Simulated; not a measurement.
**A computed series for HfN: thickness series**

Base system: HfN in the rock salt structure (space group Fm-3m, No. 225; a = 4.5255 Å). Axes: x, y, z lie along the cube axes.

Free-standing slabs (2 atom(s) a layer) normal to the z axis with 15 Å of vacuum; in-plane cell held at bulk.

All numbers come from r2SCAN, PAW, 500 eV (without spin-orbit coupling).

Notes on the quantities. excess energy per area of both faces: slab less bulk energy over the cell's area: twice a surface energy; uncertain by up to 0.2 J/m²; layer's space group: with vacuum.

```json
[
 {"case": "1 layer", "thickness between the outermost nuclei": "–", "excess energy per area of both faces": "–", "layer's space group": "P4/mmm (No. 123)"},
 {"case": "2 layers", "thickness between the outermost nuclei": "2.35 Å", "excess energy per area of both faces": "3.3 J/m²", "layer's space group": "P4/nmm (No. 129)"},
 {"case": "3 layers", "thickness between the outermost nuclei": "4.72 Å", "excess energy per area of both faces": "3.2 J/m²", "layer's space group": "P4/mmm (No. 123)"},
 {"case": "4 layers", "thickness between the outermost nuclei": "6.85 Å", "excess energy per area of both faces": "(withheld)", "layer's space group": "P4/nmm (No. 129)"},
 {"case": "5 layers", "thickness between the outermost nuclei": "9.24 Å", "excess energy per area of both faces": "3.3 J/m²", "layer's space group": "P4/mmm (No. 123)"},
 {"case": "6 layers", "thickness between the outermost nuclei": "11.46 Å", "excess energy per area of both faces": "3.2 J/m²", "layer's space group": "P4/nmm (No. 129)"},
 {"case": "7 layers", "thickness between the outermost nuclei": "13.72 Å", "excess energy per area of both faces": "3.3 J/m²", "layer's space group": "P4/mmm (No. 123)"}
]
```

Q: What belongs in the blanks?

A: 
- 4 layers, excess energy per area of both faces: 3.4 J/m²

Slab and bulk use different k-meshes, which limits the precision of the excess energy. Whether these cells are dynamically stable was not tested. All final runs are without spin polarisation. An odd electron count without spin: HfN.
